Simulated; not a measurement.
# Nb: pressure series

Start from Nb in the bcc (W type) structure (space group Im-3m, No. 229).

```yaml
crystal:
  lattice:
    - [-1.63612, 1.63612, 1.63612]
    - [1.63612, -1.63612, 1.63612]
    - [1.63612, 1.63612, -1.63612]
  atoms:
    - { symbol: Nb, position: [0.00000, 0.00000, 0.00000] }
```

Cell and atoms are relaxed at each pressure.

Calculations: PBEsol, PAW, 420 eV (spin-orbit coupling left out).

Notes on the quantities. enthalpy: H = E + PV relative to the base's energy.

```
case                   enthalpy  shortest interatomic distance     density
----------------  -------------  -----------------------------  ----------
base                          –                        2.834 Å  8.81 g/cm³
pressure −2 GPa   -0.22 eV/atom                        2.844 Å  8.71 g/cm³
pressure −1 GPa   -0.11 eV/atom                        2.839 Å  8.76 g/cm³
pressure 0.3 GPa  +0.03 eV/atom                        2.832 Å  8.82 g/cm³
pressure 0.7 GPa  +0.08 eV/atom                        2.830 Å  8.84 g/cm³
pressure 1.5 GPa  +0.16 eV/atom                        2.826 Å  8.88 g/cm³
pressure 3 GPa    +0.33 eV/atom                            [?]  8.95 g/cm³
pressure 5 GPa    +0.54 eV/atom                        2.809 Å  9.04 g/cm³
pressure 7.5 GPa  +0.80 eV/atom                        2.798 Å         [?]
pressure 10 GPa   +1.07 eV/atom                        2.787 Å  9.25 g/cm³
```

Question: Some entries are withheld; estimate them.

Answer: 
- pressure 3 GPa, shortest interatomic distance: 2.819 Å
- pressure 7.5 GPa, density: 9.15 g/cm³

Load acts through the strain it causes; cell and atoms are relaxed under it. Stability against distortions was not tested. No other phases were tried under pressure. The base started in P-1 and relaxed to Im-3m at this level. All final runs are without spin polarisation.
